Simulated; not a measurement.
# The (111) surface of antifluorite Mg2Si in its 1x1 cell (cut with top plane Mg, bottom plane Mg), outermost plane spacing 0.92 Å in the ideal cut

Level of theory: PBE (plane waves to 420 eV, PAW).

Slab: 12 atoms, Mg8Si4, 12.9 Å thick at the start; k 7x7x1, smearing 0.025 eV, dipole-corrected; all atoms relaxed; held to the start's symmetry, so lower structures may exist; no spin, no spin-orbit, no U.

* **surface energy (mean of both faces)**: 0.58 J/m²
* **surface energy before relaxation**: 0.64 J/m²
* **ionisation potential (bulk valence edge below the top vacuum level)**: 3.18 eV
* **electron affinity (the ionisation potential less the bulk band gap)**: 2.96 eV
* **gap of the slab on its k-mesh**: 0.53 eV
* **highest filled level below the top vacuum level**: 3.29 eV
* **energy released by relaxation**: 0.13 eV
* **cost**: about 4 core-minutes (a rough figure)
